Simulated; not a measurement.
Start of a relaxation of (Ge)7/(GaAs)7 zinc blende (110) superlattice on Ge -3.0% (the substrate's cell is 0.3 % off cubic on its mesh, so the two in-plane strains differ):

```yaml
crystal:
  lattice:
    - [3.95532, 0.00000, 0.00000]
    - [0.00000, 5.57813, 0.00000]
    - [0.00000, 0.00000, 29.10082]
  atoms:
    - { symbol: Ge, position: [0.00000, 0.00000, 0.00000] }
    - { symbol: Ge, position: [0.50000, 0.25000, 0.00000] }
    - { symbol: Ge, position: [0.50000, 0.50000, 0.07153] }
    - { symbol: Ge, position: [0.00000, 0.75000, 0.07153] }
    - { symbol: Ge, position: [0.00000, 0.00000, 0.14306] }
    - { symbol: Ge, position: [0.50000, 0.25000, 0.14306] }
    - { symbol: Ge, position: [0.50000, 0.50000, 0.21460] }
    - { symbol: Ge, position: [0.00000, 0.75000, 0.21460] }
    - { symbol: Ge, position: [0.00000, 0.00000, 0.28613] }
    - { symbol: Ge, position: [0.50000, 0.25000, 0.28613] }
    - { symbol: Ge, position: [0.50000, 0.50000, 0.35766] }
    - { symbol: Ge, position: [0.00000, 0.75000, 0.35766] }
    - { symbol: Ge, position: [0.00000, 0.00000, 0.42919] }
    - { symbol: Ge, position: [0.50000, 0.25000, 0.42919] }
    - { symbol: Ga, position: [0.50000, 0.50000, 0.50062] }
    - { symbol: As, position: [0.00000, 0.75000, 0.50062] }
    - { symbol: Ga, position: [0.00000, 0.00000, 0.57195] }
    - { symbol: As, position: [0.50000, 0.25000, 0.57195] }
    - { symbol: Ga, position: [0.50000, 0.50000, 0.64327] }
    - { symbol: As, position: [0.00000, 0.75000, 0.64327] }
    - { symbol: Ga, position: [0.00000, 0.00000, 0.71460] }
    - { symbol: As, position: [0.50000, 0.25000, 0.71460] }
    - { symbol: Ga, position: [0.50000, 0.50000, 0.78592] }
    - { symbol: As, position: [0.00000, 0.75000, 0.78592] }
    - { symbol: Ga, position: [0.00000, 0.00000, 0.85725] }
    - { symbol: As, position: [0.50000, 0.25000, 0.85725] }
    - { symbol: Ga, position: [0.50000, 0.50000, 0.92857] }
    - { symbol: As, position: [0.00000, 0.75000, 0.92857] }
```

Level of theory: PBE (plane waves to 420 eV, PAW). Spin–orbit coupling is left out. Its k-point mesh 8×6×1, Fermi–Dirac width 0.01 eV.

Held fixed: cell quantities a, b, angles; free forces relaxed under 0.02 eV/Å.

**Question.** What does it relax into, and how much energy is released?

**Answer.** The energy falls by 0.206 eV, and the end has space group Pmm2, which the start had and the run cannot lower.

```yaml
crystal:
  lattice:
    - [3.95532, 0.00000, 0.00000]
    - [0.00000, 5.57813, 0.00000]
    - [0.00000, 0.00000, 28.98601]
  atoms:
    - { symbol: Ge, position: [0.00000, 0.99185, 0.00141] }
    - { symbol: Ge, position: [0.50000, 0.24803, 0.99930] }
    - { symbol: Ge, position: [0.50000, 0.47898, 0.07183] }
    - { symbol: Ge, position: [0.00000, 0.73619, 0.07153] }
    - { symbol: Ge, position: [0.00000, 0.98078, 0.14298] }
    - { symbol: Ge, position: [0.50000, 0.23808, 0.14329] }
    - { symbol: Ge, position: [0.50000, 0.48060, 0.21460] }
    - { symbol: Ge, position: [0.00000, 0.73804, 0.21460] }
    - { symbol: Ge, position: [0.00000, 0.98078, 0.28621] }
    - { symbol: Ge, position: [0.50000, 0.23808, 0.28590] }
    - { symbol: Ge, position: [0.50000, 0.47898, 0.35736] }
    - { symbol: Ge, position: [0.00000, 0.73619, 0.35766] }
    - { symbol: Ge, position: [0.00000, 0.99185, 0.42778] }
    - { symbol: Ge, position: [0.50000, 0.24803, 0.42990] }
    - { symbol: Ga, position: [0.50000, 0.50163, 0.49937] }
    - { symbol: As, position: [0.00000, 0.76125, 0.50101] }
    - { symbol: Ga, position: [0.00000, 0.01370, 0.57186] }
    - { symbol: As, position: [0.50000, 0.26987, 0.57210] }
    - { symbol: Ga, position: [0.50000, 0.51185, 0.64343] }
    - { symbol: As, position: [0.00000, 0.76840, 0.64312] }
    - { symbol: Ga, position: [0.00000, 0.01176, 0.71460] }
    - { symbol: As, position: [0.50000, 0.26838, 0.71460] }
    - { symbol: Ga, position: [0.50000, 0.51185, 0.78576] }
    - { symbol: As, position: [0.00000, 0.76840, 0.78607] }
    - { symbol: Ga, position: [0.00000, 0.01370, 0.85733] }
    - { symbol: As, position: [0.50000, 0.26987, 0.85709] }
    - { symbol: Ga, position: [0.50000, 0.50163, 0.92982] }
    - { symbol: As, position: [0.00000, 0.76125, 0.92819] }
```
